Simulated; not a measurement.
Starting structure for As on a N site (surface) in a 2x2 cell of the 1x1 (10-10) surface of wurtzite GaN (cut with top plane Ga + N).

Host crystal: wurtzite GaN, with a band gap (PBE, scalar-relativistic without spin-orbit coupling).

```yaml
crystal:
  lattice:
    - [6.43695, 0.00000, 0.00000]
    - [0.00000, 10.48619, 0.00000]
    - [0.00000, 0.00000, 28.50000]
  atoms:
    - { symbol: Ga, position: [0.25000, 0.51406, 0.34683] }
    - { symbol: Ga, position: [0.25000, 0.01406, 0.34683] }
    - { symbol: Ga, position: [0.75000, 0.51406, 0.34683] }
    - { symbol: Ga, position: [0.75000, 0.01406, 0.34683] }
    - { symbol: N, position: [0.25000, 0.18665, 0.33765] }
    - { symbol: N, position: [0.25000, 0.68665, 0.33765] }
    - { symbol: N, position: [0.75000, 0.18665, 0.33765] }
    - { symbol: N, position: [0.75000, 0.68665, 0.33765] }
    - { symbol: Ga, position: [0.00000, 0.24634, 0.36591] }
    - { symbol: Ga, position: [0.00000, 0.74634, 0.36591] }
    - { symbol: Ga, position: [0.50000, 0.24634, 0.36591] }
    - { symbol: Ga, position: [0.50000, 0.74634, 0.36591] }
    - { symbol: N, position: [0.00000, 0.43417, 0.36879] }
    - { symbol: N, position: [0.00000, 0.93417, 0.36879] }
    - { symbol: N, position: [0.50000, 0.43417, 0.36879] }
    - { symbol: N, position: [0.50000, 0.93417, 0.36879] }
    - { symbol: Ga, position: [0.00000, 0.50002, 0.43656] }
    - { symbol: Ga, position: [0.00000, 0.00002, 0.43656] }
    - { symbol: Ga, position: [0.50000, 0.50002, 0.43656] }
    - { symbol: Ga, position: [0.50000, 0.00002, 0.43656] }
    - { symbol: N, position: [0.00000, 0.18716, 0.43473] }
    - { symbol: N, position: [0.00000, 0.68716, 0.43473] }
    - { symbol: N, position: [0.50000, 0.18716, 0.43473] }
    - { symbol: N, position: [0.50000, 0.68716, 0.43473] }
    - { symbol: Ga, position: [0.25000, 0.24742, 0.46645] }
    - { symbol: Ga, position: [0.25000, 0.74742, 0.46645] }
    - { symbol: Ga, position: [0.75000, 0.24742, 0.46645] }
    - { symbol: Ga, position: [0.75000, 0.74742, 0.46645] }
    - { symbol: N, position: [0.25000, 0.43618, 0.46737] }
    - { symbol: N, position: [0.25000, 0.93618, 0.46737] }
    - { symbol: N, position: [0.75000, 0.43618, 0.46737] }
    - { symbol: N, position: [0.75000, 0.93618, 0.46737] }
    - { symbol: Ga, position: [0.25000, 0.49742, 0.53355] }
    - { symbol: Ga, position: [0.25000, 0.99742, 0.53355] }
    - { symbol: Ga, position: [0.75000, 0.49742, 0.53355] }
    - { symbol: Ga, position: [0.75000, 0.99742, 0.53355] }
    - { symbol: N, position: [0.25000, 0.18618, 0.53263] }
    - { symbol: N, position: [0.25000, 0.68618, 0.53263] }
    - { symbol: N, position: [0.75000, 0.18618, 0.53263] }
    - { symbol: N, position: [0.75000, 0.68618, 0.53263] }
    - { symbol: Ga, position: [0.00000, 0.25002, 0.56344] }
    - { symbol: Ga, position: [0.00000, 0.75002, 0.56344] }
    - { symbol: Ga, position: [0.50000, 0.25002, 0.56344] }
    - { symbol: Ga, position: [0.50000, 0.75002, 0.56344] }
    - { symbol: N, position: [0.00000, 0.43716, 0.56527] }
    - { symbol: N, position: [0.00000, 0.93716, 0.56527] }
    - { symbol: N, position: [0.50000, 0.43716, 0.56527] }
    - { symbol: N, position: [0.50000, 0.93716, 0.56527] }
    - { symbol: Ga, position: [0.00000, 0.49634, 0.63409] }
    - { symbol: Ga, position: [0.00000, 0.99634, 0.63409] }
    - { symbol: Ga, position: [0.50000, 0.49634, 0.63409] }
    - { symbol: Ga, position: [0.50000, 0.99634, 0.63409] }
    - { symbol: N, position: [0.00000, 0.18417, 0.63121] }
    - { symbol: N, position: [0.00000, 0.68417, 0.63121] }
    - { symbol: N, position: [0.50000, 0.18417, 0.63121] }
    - { symbol: N, position: [0.50000, 0.68417, 0.63121] }
    - { symbol: Ga, position: [0.25000, 0.26406, 0.65317] }
    - { symbol: Ga, position: [0.25000, 0.76406, 0.65317] }
    - { symbol: Ga, position: [0.75000, 0.26406, 0.65317] }
    - { symbol: Ga, position: [0.75000, 0.76406, 0.65317] }
    - { symbol: As, position: [0.25000, 0.43665, 0.66235] }
    - { symbol: N, position: [0.25000, 0.93665, 0.66235] }
    - { symbol: N, position: [0.75000, 0.43665, 0.66235] }
    - { symbol: N, position: [0.75000, 0.93665, 0.66235] }
```

These are PBE (plane waves to 420 eV, PAW) values and carry that method's errors.

Model: 64-atom slab, 9.3 Å thick at the start (thin: gaps and levels are the slab's own), 3x2x1 mesh, Fermi-Dirac 0.01 eV, dipole correction, 16 atoms held, the rest relaxed; symmetry of the start imposed; no spin, no spin-orbit, no U. Held atoms (counted from 1): 1, 2, 3, 4, 5, 6, 7, 8, 9, 10, 11, 12, 13, 14, 15, 16.

Task: Which atoms move most when this structure relaxes, how far, and what energy is gained?

Result: the energy falls by 7.61 eV. Moves over a fifth of the largest (Å, atoms counted from 1):

```csv
atom,Δx,Δy,Δz
As61,0.00,0.15,0.99
Ga57,0.00,-0.14,0.18
```

Path of the relaxation:

| step | E − E_final (eV) |
|---|---|
| 1 | 7.609 |
| 2 | 2.525 |
| 3 | 1.160 |
| 4 | 0.494 |
| 6 | 0.015 |
| 7 | 0.002 |
| 8 | 0.001 |
| 9 | 0.000 |
